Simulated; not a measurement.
```yaml
crystal:
  lattice:
    - [4.19080, 0.00000, 0.00000]
    - [-2.09540, 3.62934, 0.00000]
    - [0.00000, 0.00000, 30.35611]
  atoms:
    - { symbol: Be, position: [0.00000, 0.00000, 0.99046] }
    - { symbol: Te, position: [0.00000, 0.00000, 0.07056] }
    - { symbol: Be, position: [0.33333, 0.66667, 0.09547] }
    - { symbol: Te, position: [0.33333, 0.66667, 0.17633] }
    - { symbol: Be, position: [0.66667, 0.33333, 0.20125] }
    - { symbol: Te, position: [0.66667, 0.33333, 0.28148] }
    - { symbol: Cd, position: [0.00000, 0.00000, 0.32528] }
    - { symbol: S, position: [0.00000, 0.00000, 0.40863] }
    - { symbol: Cd, position: [0.33333, 0.66667, 0.43721] }
    - { symbol: S, position: [0.33333, 0.66667, 0.52139] }
    - { symbol: Cd, position: [0.66667, 0.33333, 0.55002] }
    - { symbol: S, position: [0.66667, 0.33333, 0.63419] }
    - { symbol: Cd, position: [0.00000, 0.00000, 0.66278] }
    - { symbol: S, position: [0.00000, 0.00000, 0.74697] }
    - { symbol: Cd, position: [0.33333, 0.66667, 0.77554] }
    - { symbol: S, position: [0.33333, 0.66667, 0.85975] }
    - { symbol: Cd, position: [0.66667, 0.33333, 0.88852] }
    - { symbol: S, position: [0.66667, 0.33333, 0.97323] }
```

Methods: PBE (plane waves to 420 eV, PAW); r2SCAN (plane waves to 500 eV, PAW). Geometries and values that name no level are of the first. No spin–orbit coupling; with elements this heavy it can move edges by tenths of an eV. Its k-point mesh 9×9×1, Fermi–Dirac width 0.01 eV.

Task: This cell holds two materials in layers. Name them, and give its gap.

Result: A (111) superlattice of 3 double layers of BeTe and 6 of CdS (both in the zinc blende type), in-plane lattice that of CdS; the cell holds Be3Te3Cd6S6 (CdS held in this type, which need not be the stable form).
```
Item                                                                                     Value
-----------------------------------------------------------------------  ---------------------
strain of bulk BeTe held on this lattice, in plane and along the normal  +4.64 %, then -1.67 %
PBE gap of the superlattice over the mesh and listed points off it                     0.06 eV
slope of the mean potential energy in CdS                                       +2.3 MV/cm × e
r2SCAN gap of the superlattice over the mesh and listed points off it                  0.38 eV
```
